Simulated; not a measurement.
```xyz
48
Lattice="25.520 0.000 0.000 12.760 13.534 -2.256 0.000 0.000 4.511" Properties=species:S:1:pos:R:3 pbc="T T T"
K      0.003    -0.010     0.043
Cl     3.191    -0.026     0.170
K      3.162     2.188     2.355
Cl    25.531     2.203     2.223
K      6.382    -0.048     0.650
Cl     9.573    -0.036     1.165
K      9.609     2.166     3.472
Cl     6.374     2.119     2.898
K      6.391     4.175     0.634
Cl     9.542     4.272     1.286
K      9.538     7.034     0.189
Cl     6.390     7.118     0.831
K     12.764    -0.008     1.419
Cl    15.952    -0.024     1.292
K     15.922     2.190     3.621
Cl    12.772     2.205     3.753
K     12.750     4.471     1.689
Cl    15.985     4.368     1.504
K     15.989     6.938    -0.028
Cl    12.751     6.826    -0.232
K     12.772     9.092    -2.289
Cl    15.927     9.116    -2.158
K     15.947    11.327     0.171
Cl    12.763    11.307     0.040
K     19.142    -0.048     0.812
Cl    22.333    -0.038     0.298
K     22.368     2.164     2.507
Cl    19.133     2.119     3.078
K     19.153     4.175     0.832
Cl    22.303     4.269     0.184
K     22.298     7.037     1.265
Cl    19.151     7.118     0.627
K     19.130     9.172    -1.617
Cl    22.360     9.144    -1.048
K     22.339    11.341     1.162
Cl    19.144    11.346     0.649
K     25.509     4.467    -0.222
Cl    28.744     4.363    -0.034
K     28.748     6.943     1.481
Cl    25.510     6.829     1.691
K     25.531     9.094    -0.763
Cl    28.687     9.118    -0.895
K     28.707    11.328     1.289
Cl    25.523    11.309     1.421
K     31.890     9.172    -1.436
Cl     9.600     9.142    -2.007
K     35.099    11.338     0.299
Cl    31.904    11.345     0.812
```

Relaxed with PBE.

**Question.** Which line defects does this cell hold, and where do they run?

**Answer.** KCl (rock salt), {110} screw dipole: two lines along the third cell vector, Burgers vector (0.00, 0.00, 4.51) Å and its opposite, glide plane {110}, near (x, y) = (20, 5) Å and (7, 5) Å.
